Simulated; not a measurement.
Gap of an H-capped wurtzite SiC nanowire along [0001], 12 atoms a period besides the caps at several levels, all on one geometry.

Levels: PBE (plane waves to 420 eV, PAW); r2SCAN (plane waves to 500 eV, PAW); HSE06. Unmarked values and the geometry are of the first. Mesh 1×1×6. No spin polarisation. One-dimensional cell, images about 11 Å apart. An idealised model, cut from the bulk lattice. It keeps the symmetry and period of its start, so it need not be a minimum against all distortions. HSE06 ran on a 1×1×4 mesh and at PBE's edge points.

```tsv
level	gap (eV)
PBE	4.69
r2SCAN	___
HSE06	5.77
```

Problem. Some entries are withheld; supply them.

Solution. 
- r2SCAN, gap (eV): 5.18
